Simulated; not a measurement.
A structure of (CdS)3/(CdSe)15 zinc blende (111) superlattice on CdS (CdS and CdSe held in this type, which need not be the stable form) off equilibrium:

```
CELL_PARAMETERS angstrom
      4.19080     0.00000     0.00000
     -2.09540     3.62934     0.00000
      0.00000     0.00000    65.55698
ATOMIC_POSITIONS crystal
  Cd 0.00000 0.00000 0.00000
  S  0.00000 0.00000 0.03915
  Cd 0.33333 0.66667 0.05219
  S  0.33333 0.66667 0.09134
  Cd 0.66667 0.33333 0.10439
  S  0.66667 0.33333 0.14353
  Cd 0.00000 0.00000 0.15658
  Se 0.00000 0.00000 0.19875
  Cd 0.33333 0.66667 0.21281
  Se 0.33333 0.66667 0.25498
  Cd 0.66667 0.33333 0.26904
  Se 0.66667 0.33333 0.31121
  Cd 0.00000 0.00000 0.32527
  Se 0.00000 0.00000 0.36744
  Cd 0.33333 0.66667 0.38149
  Se 0.33333 0.66667 0.42367
  Cd 0.66667 0.33333 0.43772
  Se 0.66667 0.33333 0.47989
  Cd 0.00000 0.00000 0.49395
  Se 0.00000 0.00000 0.53612
  Cd 0.33333 0.66667 0.55018
  Se 0.33333 0.66667 0.59235
  Cd 0.66667 0.33333 0.60641
  Se 0.66667 0.33333 0.64858
  Cd 0.00000 0.00000 0.66263
  Se 0.00000 0.00000 0.70480
  Cd 0.33333 0.66667 0.71886
  Se 0.33333 0.66667 0.76103
  Cd 0.66667 0.33333 0.77509
  Se 0.66667 0.33333 0.81726
  Cd 0.00000 0.00000 0.83132
  Se 0.00000 0.00000 0.87349
  Cd 0.33333 0.66667 0.88754
  Se 0.33333 0.66667 0.92972
  Cd 0.66667 0.33333 0.94377
  Se 0.66667 0.33333 0.98594
```

Calculation: PBE (plane waves to 420 eV, PAW). Scalar-relativistic, without spin–orbit coupling. Its k-point mesh 9×9×1, Fermi–Dirac width 0.01 eV.

What forces act on the atoms (eV/Å, in the order given), and what is the pressure?


```
atom     Fx     Fy      Fz
----  -----  -----  ------
Cd1   0.000  0.000   0.207
S2    0.000  0.000   0.217
Cd3   0.000  0.000  -0.189
S4    0.000  0.000   0.196
Cd5   0.000  0.000  -0.197
S6    0.000  0.000   0.234
Cd7   0.000  0.000   0.112
Se8   0.000  0.000  -0.528
Cd9   0.000  0.000   0.507
Se10  0.000  0.000  -0.513
Cd11  0.000  0.000   0.511
Se12  0.000  0.000  -0.511
Cd13  0.000  0.000   0.511
Se14  0.000  0.000  -0.511
Cd15  0.000  0.000   0.510
Se16  0.000  0.000  -0.510
Cd17  0.000  0.000   0.510
Se18  0.000  0.000  -0.510
Cd19  0.000  0.000   0.510
Se20  0.000  0.000  -0.510
Cd21  0.000  0.000   0.510
Se22  0.000  0.000  -0.510
Cd23  0.000  0.000   0.510
Se24  0.000  0.000  -0.510
Cd25  0.000  0.000   0.510
Se26  0.000  0.000  -0.510
Cd27  0.000  0.000   0.510
Se28  0.000  0.000  -0.510
Cd29  0.000  0.000   0.510
Se30  0.000  0.000  -0.510
Cd31  0.000  0.000   0.510
Se32  0.000  0.000  -0.511
Cd33  0.000  0.000   0.512
Se34  0.000  0.000  -0.512
Cd35  0.000  0.000   0.517
Se36  0.000  0.000  -0.564
```

Pressure: 2.95 GPa.
